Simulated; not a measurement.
The parent structure is PbSe in the rock salt structure (space group Fm-3m, No. 225; a = 6.1016 Å).

Perturbation: a fraction x = 0.75 of the Se sites is given to S, ordered in a cell of 8 atoms (starting symmetry Cmmm) and fully relaxed.

The other end (x = 1) is PbS in the rock salt structure (space group Fm-3m, No. 225): 25.71 Å³/atom, gap 0.19 eV (both with PBEsol, without spin-orbit coupling).

Levels (PAW): PBEsol (420 eV, scalar-relativistic without spin-orbit coupling); r2SCAN (500 eV, spin-orbit coupling left out); HSE06 (420 eV, spin-orbit coupling left out).

One geometry, relaxed with PBEsol, under each level:

| level | band gap | pressure |
|---|---|---|
| PBEsol | 0.12 eV | 0.00 GPa |
| r2SCAN | ? | ? |
| HSE06 | 0.63 eV | – |

**Question.** Give the withheld r2SCAN results.

**Answer.** 
- r2SCAN, band gap: 0.47 eV
- r2SCAN, pressure: 2.21 GPa

Single points use the geometry relaxed with PBEsol. Their cutoffs differ, which shifts pressures a little. HSE06 was sampled on its mesh, a few special points and the semilocal edge points, so its gap is an upper bound. Each cell is one ordered arrangement of few atoms, which overstates ordering effects compared with a random alloy. Spin-orbit coupling, missing from the scalar runs, can matter with Pb. Whether these cells are dynamically stable was not tested. The zero or small gap of Pb4SeS3, PbSe and PbS can change with the level of theory.
